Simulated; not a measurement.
## Li2Se: strain along the normal

Li2Se (antifluorite, Fm-3m, 17.508 Å³/atom at rest) under an equal strain ε in the (001) plane with the normal axis free, as in a coherent film. PBEsol in a plane-wave DFT program (PAW, default set), 420 eV, 10×10×10 Γ-centred mesh, Fermi-Dirac smearing 0.05 eV; ions are relaxed within the symmetry of each cell.

Here s stands for strain and y for normal strain.

```csv
strain (%),normal strain (%)
-1.50,0.83
-1.00,0.55
-0.50,0.28
0.00,0.00
0.50,-0.25
1.00,-0.52
1.50,-0.78
3.00,?
```

Taking a straight line for y over the 7 complete rows: Means: s 0, y 0.016. About the means, the sum of products is -3.7500 and the sum of squares of s is 7.0000; the slope is their ratio. Least squares gives y = 0.016 - 0.5357·s. Residuals (row less fit): 0.010, -0.002, -0.004, -0.016, 0.002, 0.000, 0.008; standard error 0.009 (degrees of freedom: 5). The slope, -0.54, is the elastic response of the normal axis, −2C12/C11 for this plane.

**Question.** Estimate the missing y (s = 3.00); what did the run itself give?

**Answer.** y = 0.016 - 0.5357 × 3.0 = -1.591%. The calculation gives -1.52%, 0.071% above the prediction (3.0 % of the range of y in the table with this row filled in). The row lies outside the fitted rows, so this is an extrapolation. From the scatter of the fitted rows alone, a prediction at this place has a standard error of 0.015%, so the miss is 4.7 times that.

One order more, fitted to all 13 runs of the series, follows each within 0.01, so the miss is the next term of a smooth law. Rows are the converged runs of the series near zero and its far end; series whose fitted rows scatter by over a few per cent of the range, as at a crossing or softening among them, aren't shown in this form. Most that stay on the fit to the last digits aren't either.
